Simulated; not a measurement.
Start of a relaxation of beta Ga2O3 strained to wurtzite GaN (strained as in a stack):

```xyz
20
Lattice="3.2185 0.0000 0.0000 0.0000 5.5746 0.0000 0.0000 -2.7967 12.1242" Properties=species:S:1:pos:R:3 pbc="T T T"
Ga     0.0000     4.1788     1.0899
Ga     1.6092    -0.0026     4.9722
Ga     1.6092     1.3081     1.9218
Ga     0.0000     2.8681     4.1403
O      0.0000     0.1514     1.9822
O      1.6092     4.0248     4.0799
O      0.0000     2.6603     2.1060
O      1.6092     1.5160     3.9561
O      0.0000     0.0437     6.0140
O      1.6092     4.1325     0.0481
Ga     1.6092     2.7804     7.1520
Ga     0.0000    -1.4009    11.0343
Ga     0.0000    -0.0903     7.9839
Ga     1.6092     1.4698    10.2025
O      1.6092    -1.2469     8.0443
O      0.0000     2.6264    10.1420
O      1.6092     1.2619     8.1681
O      0.0000     0.1176    10.0182
O      1.6092    -1.3546    12.0761
O      0.0000     2.7341     6.1102
```

Level of theory: PBE (plane waves to 420 eV, PAW). Spin–orbit coupling is left out. Its k-point mesh 8×5×2, Fermi–Dirac width 0.01 eV.

Held fixed: cell quantities a, b, gamma; free forces relaxed under 0.02 eV/Å.

Problem. What does it relax into, and how much energy is released?

Solution. The energy falls by 0.287 eV, and the end has space group C2/m, which the start had and the run cannot lower.

```xyz
20
Lattice="3.2185 0.0000 0.0000 0.0000 5.5744 0.0399 0.0000 -2.7098 12.1386" Properties=species:S:1:pos:R:3 pbc="T T T"
Ga     0.0000     4.1731     1.0108
Ga     1.6092     0.0464     5.0984
Ga     1.6092     1.2812     1.9760
Ga     0.0000     2.9383     4.1332
O      0.0000     0.1416     1.9656
O      1.6092     4.0779     4.1436
O      0.0000     2.6818     2.1412
O      1.6092     1.5377     3.9680
O      0.0000     0.0822     6.0755
O      1.6092     4.1373     0.0337
Ga     1.6092     2.8182     7.0801
Ga     0.0000    -1.3085    11.1677
Ga     0.0000    -0.0737     8.0453
Ga     1.6092     1.5834    10.2025
O      1.6092    -1.2133     8.0349
O      0.0000     2.7230    10.2129
O      1.6092     1.3269     8.2105
O      0.0000     0.1828    10.0373
O      1.6092    -1.2727    12.1448
O      0.0000     2.7824     6.1030
```
